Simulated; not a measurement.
Functionals compared on the clean (111) surface of fcc Ir (2x2 cell), in the program (plane waves, PAW). The structure was relaxed with PBE; the other rows are single points on it. Cutoff 420 eV (500 eV for r2SCAN).

Model: 16-atom slab, 6.6 Å thick at the start (thin: gaps and levels are the slab's own), 6x6x1 mesh, Fermi-Dirac 0.1 eV, dipole correction, 8 atoms held, the rest relaxed; symmetry of the start imposed; no spin, no spin-orbit, no U. These notes are the PBE run's.

```
functional  work function of the top face (eV)  rough cost of the single point
----------  ----------------------------------  ------------------------------
PBE                                       5.49                               –
RPBE                                      5.33  around 30 core-seconds (rough)
r2SCAN                                    5.54    very roughly 70 core-seconds
```

The program is a first-principles code.
